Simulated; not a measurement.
Consider the following.

```xyz
2
Lattice="0.0323 2.8372 2.8372 2.8372 0.0323 2.8372 2.8695 2.8695 0.0000" Properties=species:S:1:pos:R:3 pbc="T T T"
Ge     0.0000     0.0000     0.0080
Ge     1.4348     1.4348     1.4106
```

No spin polarisation.

Computed with r2SCAN, PAW, 500 eV (spin-orbit coupling left out). Γ-centred 10×10×10 mesh, Fermi–Dirac width 0.05 eV.

**Question.** Predict the space group and pressure.

**Answer.** 
* **Space group**: Imma (No. 74)
* **Pressure (mean of the normal stresses, compression positive)**: 0.03 GPa

The cells carry an imposed strain or load. Whether these cells are dynamically stable was not tested. The cell was made from Ge in the diamond structure (space group Fd-3m, No. 227) by this change: tensor shear ε_xy = +1.14 %.
